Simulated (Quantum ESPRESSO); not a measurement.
**Worked example: self-consistent single point of CuSn3 (P6_3/mmc, 8 atoms in the cell) in Quantum ESPRESSO**

Method: PBEsol, PseudoDojo standard norm-conserving (PBESOL) pseudopotentials (plane waves; Quantum ESPRESSO 7.5).

This input was run:

```fortran
&control
 calculation = 'scf'
 outdir = './tmp'
 pseudo_dir = './'
 tprnfor = .true.
 tstress = .true.
/
&system
 ibrav = 4
 celldm(1) = 12.5154290003
 celldm(3) = 0.755684859506
 nat = 8
 ntyp = 2
 ecutwfc = 95
 occupations = 'smearing'
 smearing = 'gauss'
 degauss = 0.0073499
/
&electrons
 conv_thr = 1.0d-10
/
ATOMIC_SPECIES
Cu    63.5460  Cu.upf
Sn   118.7100  Sn.upf
ATOMIC_POSITIONS angstrom
Cu    3.3114399058    1.9118607210    1.2512025000
Cu    0.0000000000    3.8237214421    3.7536075000
Sn    1.7121303317    0.9884989079    3.7536075000
Sn    1.5993095741    4.7470832552    1.2512025000
Sn    0.0000000000    1.9769978158    1.2512025000
Sn    3.3114399058    3.7585843473    3.7536075000
Sn    4.9107494799    0.9884989079    3.7536075000
Sn   -1.5993095741    4.7470832552    1.2512025000
K_POINTS automatic
3 3 4  0 0 0
```

Output, abridged:

```
     G-vector sticks info
     --------------------
     sticks:   dense  smooth     PW     G-vecs:    dense   smooth      PW
     Sum        4093    4093   1135               160535   160535   23137

     bravais-lattice index     =            4
     lattice parameter (alat)  =      12.5154  a.u.
     unit-cell volume          =    1282.9466 (a.u.)^3
     number of atoms/cell      =            8
     number of atomic types    =            2
     number of electrons       =       122.00
     number of Kohn-Sham states=           73
     kinetic-energy cutoff     =      95.0000  Ry
     charge density cutoff     =     380.0000  Ry
     scf convergence threshold =      1.0E-10
     mixing beta               =       0.7000
     number of iterations used =            8  plain     mixing
     Exchange-correlation= PBESOL
                           (   1   4  10   8   0   0   0)

     crystal axes: (cart. coord. in units of alat)
               a(1) = (   1.000000   0.000000   0.000000 )
               a(2) = (  -0.500000   0.866025   0.000000 )
               a(3) = (   0.000000   0.000000   0.755685 )

     reciprocal axes: (cart. coord. in units 2 pi/alat)
               b(1) = (  1.000000  0.577350 -0.000000 )
               b(2) = (  0.000000  1.154701  0.000000 )
               b(3) = (  0.000000 -0.000000  1.323303 )

     ./Cu.upf
     Pseudo is Norm-conserving + core correction, Zval = 19.0
     Using radial grid of 1492 points,  6 beta functions with:

     ./Sn.upf
     Pseudo is Norm-conserving + core correction, Zval = 14.0
     Using radial grid of 1630 points,  8 beta functions with:

     atomic species   valence    mass     pseudopotential
     Cu               19.00    63.54600     Cu( 1.00)
     Sn               14.00   118.71000     Sn( 1.00)

     24 Sym. Ops., with inversion, found (12 have fractional translation)

   Cartesian axes

     site n.     atom                  positions (alat units)
         1        Cu     tau(   1) = (   0.5000000   0.2886751   0.1889212  )
         2        Cu     tau(   2) = (   0.0000000   0.5773503   0.5667636  )
         3        Sn     tau(   3) = (   0.2585175   0.1492551   0.5667636  )
         4        Sn     tau(   4) = (   0.2414825   0.7167703   0.1889212  )
         5        Sn     tau(   5) = (   0.0000000   0.2985103   0.1889212  )
         6        Sn     tau(   6) = (   0.5000000   0.5675151   0.5667636  )
         7        Sn     tau(   7) = (   0.7414825   0.1492551   0.5667636  )
         8        Sn     tau(   8) = (  -0.2414825   0.7167703   0.1889212  )

     number of k points=     9  Gaussian smearing, width (Ry)=  0.0073
                       cart. coord. in units 2pi/alat
        k(    1) = (   0.0000000   0.0000000   0.0000000), wk =   0.0555556
        k(    2) = (   0.0000000   0.0000000   0.3308257), wk =   0.1111111
        k(    3) = (   0.0000000   0.0000000  -0.6616515), wk =   0.0555556
        k(    4) = (   0.0000000   0.3849002   0.0000000), wk =   0.3333333
        k(    5) = (   0.0000000   0.3849002   0.3308257), wk =   0.6666667
        k(    6) = (   0.0000000   0.3849002  -0.6616515), wk =   0.3333333
        k(    7) = (   0.3333333   0.5773503   0.0000000), wk =   0.1111111
        k(    8) = (   0.3333333   0.5773503   0.3308257), wk =   0.2222222
        k(    9) = (   0.3333333   0.5773503  -0.6616515), wk =   0.1111111

     Dense  grid:   160535 G-vectors     FFT dimensions: (  80,  80,  60)

     Initial potential from superposition of free atoms

     starting charge     121.9910, renormalised to     122.0000

     Self-consistent Calculation

     iteration #  1     ecut=    95.00 Ry     beta= 0.70
     Davidson diagonalization with overlap
     ethr =  1.00E-02,  avg # of iterations =  3.9

     total energy              =   -1700.52392294 Ry
     estimated scf accuracy    <       1.39535885 Ry

     iteration #  2     ecut=    95.00 Ry     beta= 0.70
     Davidson diagonalization with overlap
     ethr =  1.14E-03,  avg # of iterations =  3.8

     total energy              =   -1701.11562729 Ry
     estimated scf accuracy    <       5.46281248 Ry

     iteration #  3     ecut=    95.00 Ry     beta= 0.70
     Davidson diagonalization with overlap
     ethr =  1.14E-03,  avg # of iterations =  2.1

     total energy              =   -1701.57821504 Ry
     estimated scf accuracy    <       0.46518537 Ry

   [... 9 blocks of this kind left out ...]

     iteration # 13     ecut=    95.00 Ry     beta= 0.70
     Davidson diagonalization with overlap
     ethr =  1.20E-12,  avg # of iterations =  4.0

     total energy              =   -1701.59272354 Ry
     estimated scf accuracy    <          4.2E-10 Ry

     iteration # 14     ecut=    95.00 Ry     beta= 0.70
     Davidson diagonalization with overlap
     ethr =  3.45E-13,  avg # of iterations =  2.0

     End of self-consistent calculation

          k = 0.0000 0.0000 0.0000 ( 20099 PWs)   bands (ev):

  -100.4519-100.4519 -58.0214 -58.0214 -58.0214 -58.0214 -58.0012 -58.0012
    -9.9684  -9.9587  -9.9587  -9.9378  -9.9208  -9.8964  -9.8964  -9.8898
    -9.8857  -9.8857  -9.8654  -9.8603  -9.8603  -9.7883  -9.7823  -9.7823
   [... 7 lines left out ...]

          k = 0.0000 0.0000 0.3308 ( 20057 PWs)   bands (ev):

  -100.4519-100.4519 -58.0214 -58.0214 -58.0214 -58.0214 -58.0012 -58.0012
    -9.9561  -9.9494  -9.9494  -9.9353  -9.9143  -9.9143  -9.8986  -9.8855
    -9.8781  -9.8781  -9.8644  -9.8644  -9.8402  -9.8351  -9.7841  -9.7841
   [... 7 lines left out ...]

   [... 7 blocks of this kind left out ...]

     the Fermi energy is    11.6916 ev

!    total energy              =   -1701.59272354 Ry
     estimated scf accuracy    <          5.5E-11 Ry
     smearing contrib. (-TS)   =      -0.00120358 Ry
     internal energy E=F+TS    =   -1701.59151995 Ry

     The total energy is F=E-TS. E is the sum of the following terms:
     one-electron contribution =    -854.00599438 Ry
     hartree contribution      =     501.42144051 Ry
     xc contribution           =    -354.49777054 Ry
     ewald contribution        =    -994.50919555 Ry

     convergence has been achieved in  14 iterations

     Forces acting on atoms (cartesian axes, Ry/au):

     atom    1 type  1   force =     0.00000000   -0.00000000    0.00000000
     atom    2 type  1   force =     0.00000000   -0.00000000    0.00000000
     atom    3 type  2   force =     0.00915048    0.00528303    0.00000000
     atom    4 type  2   force =    -0.00915048   -0.00528303   -0.00000000
     atom    5 type  2   force =    -0.00000000    0.01056607   -0.00000000
     atom    6 type  2   force =     0.00000000   -0.01056607    0.00000000
     atom    7 type  2   force =    -0.00915048    0.00528303    0.00000000
     atom    8 type  2   force =     0.00915048   -0.00528303   -0.00000000

     Total force =     0.025881     Total SCF correction =     0.000007

          total   stress  (Ry/bohr**3)                   (kbar)     P=      -22.38
  -0.00031783  -0.00000000   0.00000000          -46.76       -0.00        0.00
  -0.00000000  -0.00031783   0.00000000           -0.00      -46.76        0.00
   0.00000000   0.00000000   0.00017934            0.00        0.00       26.38

   JOB DONE.
```

The run converged in 14 iterations.

The starting cell comes from a database of computed structures (which also holds hypothetical and non-ambient phases and stackings), without a prior relaxation at this level. Spin polarisation is off.

Cost on one core of a shared machine: roughly 7 min.
